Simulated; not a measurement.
Start from CuAu (space group P4/mmm, No. 123; a = 2.869 Å, c = 3.645 Å; relaxed with 0.1 eV smearing). Axes: x, y, z lie along a, b, c of the conventional cell.

Computed with PBE (plane waves to 420 eV, PAW, without spin-orbit coupling).

It is then changed as follows: uniaxial stress, 3 GPa compression along x; all other stress components relax to zero.

### Question
Estimate the effect on the secant Young's modulus along x.

### Answer
The secant Young's modulus along x is 93 GPa.

### Question
What does the calculation give for the energy relative to the base after the change?

### Answer
The energy rises by 3.9 meV/atom.

Load acts through the strain it causes; cell and atoms are relaxed under it. Stability under load was not tested beyond the relaxation. The final runs are not spin-polarised.

The program is a first-principles code.
